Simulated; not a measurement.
How far PBE and r2SCAN part for VN, V → Nb

Start from VN in the rock salt structure (space group Fm-3m, No. 225; a = 4.1168 Å).

(Cell as relaxed with PBE.)

Levels (PAW): PBE (420 eV, no spin-orbit coupling); r2SCAN (500 eV, scalar-relativistic without spin-orbit coupling).

Each level relaxes its own structure.

```tsv
base	PBE	r2SCAN
volume per atom	8.72 Å³	8.63 Å³
lattice parameter a	7.780 bohr	7.753 bohr
band gap	zero	zero
largest site moment	0.00 μB	0.30 μB
```

Modification: full substitution V → Nb; the structure is relaxed again.

```csv
quantity,PBE,r2SCAN
shortest interatomic distance,4.178 bohr,(withheld)
band gap,zero,(withheld)
```

### Question
Predict the r2SCAN column.

### Answer

- shortest interatomic distance, r2SCAN: 4.168 bohr
- band gap, r2SCAN: zero

PBE's shortest interatomic distance lies 0.0095 bohr above r2SCAN's (0.2 %); the two agree on the band gap. Neither level is exact; r2SCAN is the comparison here, not a measurement.

Other magnetic orders, which the real material may have, were not ruled out. No phonon test of stability was made. Starting moments died away, wholly or in part, for the base; another magnetic solution may exist. Spin-polarised in the final run: r2SCAN base; the other runs are not.
